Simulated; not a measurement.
**Response to strain in Ba4Sb2O**

Consider Ba₄Sb₂O (space group I4/mmm, No. 139; a = 5.2028 Å, c = 18.0763 Å). Axes: x, y, z lie along a, b, c of the conventional cell.

Strains are applied to the cell and any free atomic positions relax; under biaxial strain the out-of-plane vector relaxes too; under stress the whole cell relaxes.

Level of theory: PBEsol, scalar-relativistic without spin-orbit coupling, earlier PAW set.

Notes on the quantities. pressure: mean of the normal stresses, compression positive; energy relative to the base: free energy F.

| variant | band gap | pressure | energy relative to the base | space group | shortest interatomic distance |
|---|---|---|---|---|---|
| base | 0.53 eV | 0.00 GPa | 0 meV/atom | I4/mmm (No. 139) | 2.601 Å |
| biaxial strain +1.15 %, plane normal [001], relaxed out of plane | 0.56 eV | -0.60 GPa | +2.3 meV/atom | I4/mmm (No. 139) | 2.631 Å |
| isotropic strain −5.75 % | 0.08 eV | 10.15 GPa | +154 meV/atom | I4/mmm (No. 139) | 2.452 Å |
| isotropic strain −2.99 % | 0.32 eV | 4.33 GPa | +38 meV/atom | I4/mmm (No. 139) | 2.524 Å |
| isotropic strain +2.10 % | 0.64 eV | -2.13 GPa | (withheld) | I4/mmm (No. 139) | 2.656 Å |
| uniaxial strain ε_yy = +4.80 % | 0.49 eV | (withheld) | (withheld) | Immm (No. 71) | 2.601 Å |
| uniaxial stress, 1 GPa compression along z | 0.51 eV | – | +1.9 meV/atom | I4/mmm (No. 139) | 2.612 Å |
| tensor shear ε_xy = +2.15 % | 0.49 eV | 0.05 GPa | +5.1 meV/atom | Fmmm (No. 69) | 2.602 Å |

Q: What belongs in the blanks?

A: 
- isotropic strain +2.10 %, energy relative to the base: +16 meV/atom
- uniaxial strain ε_yy = +4.80 %, pressure: -1.63 GPa
- uniaxial strain ε_yy = +4.80 %, energy relative to the base: +17 meV/atom

Spin-orbit coupling, missing from the scalar runs, can matter with Sb. Stability under load was not tested beyond the relaxation. The zero or small gap of Ba4Sb2O under isotropic strain −5.75 % can change with the level of theory.
